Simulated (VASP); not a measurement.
**LiCl: band gap against strain**

LiCl (rock salt, Fm-3m, 16.975 Å³/atom and stress up to 0.09 GPa in the relaxed cell, cube axes along x, y and z) under an equal strain ε along x and y, with z held. PBE in VASP (plane waves, PAW), 600 eV, 10×10×10 Γ-centred mesh, Gaussian smearing 0.05 eV; ions are relaxed, or left where forces stay under 0.02 eV/Å, within the symmetry of each cell. Gaps are the smallest on the run's k-mesh, which can miss an edge that lies off it, without spin-orbit coupling; in all rows the valence edge lies at Γ and the conduction edge at Γ.

Here s stands for strain and Eg for gap.

```
strain (%)  gap (eV)
----------  --------
0.00           6.305
0.50           6.245
1.00           6.185
1.50           6.126
3.00               ?
```

Fit Eg of the 4 rows that show it with a straight line. Means: s 0.75000, Eg 6.2153. About the means, the sum of products is -0.14925 and the sum of squares of s is 1.2500; the slope is their ratio. Least squares gives Eg = 6.3048 - 0.11940·s. Residuals (row less fit): 0.0002, -0.0001, -0.0004, 0.0003; standard error 0.0004 (degrees of freedom: 2). Over these rows the gap moves by -11.94 ± 0.03 eV per unit strain.

Question: Estimate the missing Eg (s = 3.00); what did the run itself give?

Answer: Eg = 6.3048 - 0.11940 × 3.0 = 5.9466 eV. The calculation gives 5.958 eV, 0.0114 eV above the prediction (3.3 % of the range of Eg over all five rows, this one included). The row lies outside the fitted rows, so this is an extrapolation. The scatter of the fitted rows lies at the last printed digit.

A polynomial of degree 2 through the 6 other runs of the series gives 5.958 there, so most of the miss is curvature that the fit leaves out. Rows are the converged runs of the series near zero and its far end, less any whose ions stayed unrelaxed beside relaxed ones; series whose fitted rows scatter by over a few per cent of the range, as at a crossing or softening among them, aren't shown in this form. Most that stay on the fit to the last digits aren't either.
